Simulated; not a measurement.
**AgBr, response to strain**

Consider AgBr in the rock salt structure (space group Fm-3m, No. 225; a = 5.841 Å). Axes: x, y, z lie along the cube axes.

Strains are applied to the cell and any free atomic positions relax; under biaxial strain the out-of-plane vector relaxes too; under stress the whole cell relaxes.

Level of theory: Kohn–Sham DFT with the PBE functional, run with PAW and 420 eV plane waves, no spin-orbit coupling.

Notes on the quantities. pressure: mean of the normal stresses, compression positive.

```json
[
 {"case": "base", "volume per atom": "24.91 Å³", "gap character": "indirect, L → Γ", "pressure": "0.00 GPa", "space group": "Fm-3m (No. 225)"},
 {"case": "biaxial strain −0.52 %, plane normal [001], relaxed out of plane", "volume per atom": "24.81 Å³", "gap character": "indirect, N → Γ", "pressure": "0.17 GPa", "space group": "I4/mmm (No. 139)"},
 {"case": "biaxial strain +2.36 %, plane normal [001], relaxed out of plane", "volume per atom": "25.43 Å³", "gap character": "indirect, N → Γ", "pressure": "-0.57 GPa", "space group": "I4/mmm (No. 139)"},
 {"case": "isotropic strain −3.71 %", "volume per atom": "22.24 Å³", "gap character": "indirect, L → Γ", "pressure": "5.96 GPa", "space group": "Fm-3m (No. 225)"},
 {"case": "isotropic strain −0.93 %", "volume per atom": "24.22 Å³", "gap character": "indirect, L → Γ", "pressure": "1.17 GPa", "space group": "Fm-3m (No. 225)"},
 {"case": "isotropic strain +2.95 %", "volume per atom": "27.18 Å³", "gap character": "indirect, L → Γ", "pressure": "-2.67 GPa", "space group": "Fm-3m (No. 225)"},
 {"case": "uniaxial strain ε_xx = +1.38 %", "volume per atom": "25.25 Å³", "gap character": "indirect, N → Γ", "pressure": "-0.50 GPa", "space group": "I4/mmm (No. 139)"},
 {"case": "uniaxial strain ε_yy = +0.97 %", "volume per atom": "25.15 Å³", "gap character": "indirect, N → Γ", "pressure": "-0.36 GPa", "space group": "I4/mmm (No. 139)"},
 {"case": "uniaxial strain ε_yy = +1.28 %", "volume per atom": "25.23 Å³", "gap character": "indirect, N → Γ", "pressure": "-0.46 GPa", "space group": "I4/mmm (No. 139)"},
 {"case": "uniaxial stress, 1 GPa compression along z", "volume per atom": "?", "gap character": "indirect, N → Γ", "pressure": "–", "space group": "I4/mmm (No. 139)"}
]
```

Q: Some entries are withheld; estimate them.

A: 
- uniaxial stress, 1 GPa compression along z, volume per atom: 24.79 Å³

Stability under load was not tested beyond the relaxation. k-point labels follow each cell's own Brillouin zone.
